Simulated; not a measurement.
LiF: response to strain

Consider LiF in the rock salt structure (space group Fm-3m, No. 225).

```yaml
crystal:
  lattice:
    - [0.00000, 2.03401, 2.03401]
    - [2.03401, 0.00000, 2.03401]
    - [2.03401, 2.03401, 0.00000]
  atoms:
    - { symbol: Li, position: [0.00000, 0.00000, 0.00000] }
    - { symbol: F, position: [0.50000, 0.50000, 0.50000] }
```

Cartesian axes are those of the cell as printed.

Strains are applied to the cell and any free atomic positions relax; under biaxial strain the out-of-plane vector relaxes too.

Computed with PBE (PAW; 420 eV plane waves; no spin-orbit coupling).

Candidates:
(a) biaxial strain −2.00 %, plane normal [001], relaxed out of plane
(b) biaxial strain +3.00 %, plane normal [001], relaxed out of plane
(c) biaxial strain −2.50 %, plane normal [001], relaxed out of plane

Before the change:

```
Property    Value
--------  -------
Band gap  8.83 eV
```

### Question
Order them by band gap, lowest first.

### Answer
(b) biaxial strain +3.00 %, plane normal [001], relaxed out of plane (8.48 eV), (a) biaxial strain −2.00 %, plane normal [001], relaxed out of plane (8.97 eV), (c) biaxial strain −2.50 %, plane normal [001], relaxed out of plane (9.00 eV)

Gaps are Kohn–Sham eigenvalue differences; semilocal functionals usually give less than the measured gap. Whether these cells are dynamically stable was not tested.
